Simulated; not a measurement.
Some atoms of an NVE trajectory of ZnSe (zinc blende), cell Zn32Se32, begun in the crystal structure, held near 4 GPa [in the run: it stayed crystalline; mean temperature 296 K (target 300 K); density 5.35 g/cm³]; time step 3.0 fs, velocity Verlet. These are PBE, large-core Se (plane waves, PAW) values and carry that method's errors. On the run's last frame a denser k-mesh moved the forces by 0.011 eV/Å rms, the static pressure by -0.32 GPa and the free energy by -37 meV/atom, which is about how far such values are converged.

```json
[
 {"atom": "Zn3", "mass (u)": "65.380", "x y z (Å)": "2.85156 0.17873 2.66971", "v (Å/fs)": "0.001437 0.002743 0.001749", "F (eV/Å)": "0.5328 -0.3562 0.2153"},
 {"atom": "Zn11", "mass (u)": "65.380", "x y z (Å)": "2.82306 -0.06557 8.26717", "v (Å/fs)": "0.003183 -0.000094 0.002170", "F (eV/Å)": "0.2904 -0.2760 -0.1430"},
 {"atom": "Zn20", "mass (u)": "65.380", "x y z (Å)": "2.98242 8.62267 0.06844", "v (Å/fs)": "0.002173 -0.001290 0.003930", "F (eV/Å)": "-0.0819 -0.2871 -0.6962"},
 {"atom": "Zn41", "mass (u)": "65.380", "x y z (Å)": "5.68885 0.21032 5.44139", "v (Å/fs)": "0.002558 -0.000573 -0.001748", "F (eV/Å)": "-0.0524 -0.6412 0.4375"},
 {"atom": "Zn43", "mass (u)": "65.380", "x y z (Å)": "8.37048 -0.00235 8.22334", "v (Å/fs)": "-0.001978 -0.001122 -0.000053", "F (eV/Å)": "0.0935 0.1145 -0.2656"},
 {"atom": "Zn44", "mass (u)": "65.380", "x y z (Å)": "8.59985 2.93921 5.50044", "v (Å/fs)": "0.001464 0.000568 -0.002496", "F (eV/Å)": "0.1703 -0.2272 -0.1887"},
 {"atom": "Se47", "mass (u)": "78.971", "x y z (Å)": "9.98285 1.51660 6.91144", "v (Å/fs)": "0.001149 0.003109 -0.003239", "F (eV/Å)": "-0.3565 0.0751 0.6549"},
 {"atom": "Se53", "mass (u)": "78.971", "x y z (Å)": "7.10822 7.00301 4.07416", "v (Å/fs)": "0.000471 0.002982 -0.000087", "F (eV/Å)": "0.2586 0.8749 -0.4674"}
]
```

Give their positions one step later.

x' = x + vΔt + FΔt²/(2m), with 1 eV/(Å·u) = 0.0096485 Å/fs².
```tsv
atom	x' y' z' (Å)
Zn3	2.85622 0.18673 2.67510
Zn11	2.83281 -0.06604 8.27358
Zn20	2.98888 8.61861 0.07977
Zn41	5.69649 0.20818 5.43643
Zn43	8.36461 -0.00564 8.22301
Zn44	8.60436 2.94077 5.49282
Se47	9.98610 1.52597 6.90208
Se53	7.10978 7.01244 4.07364
```
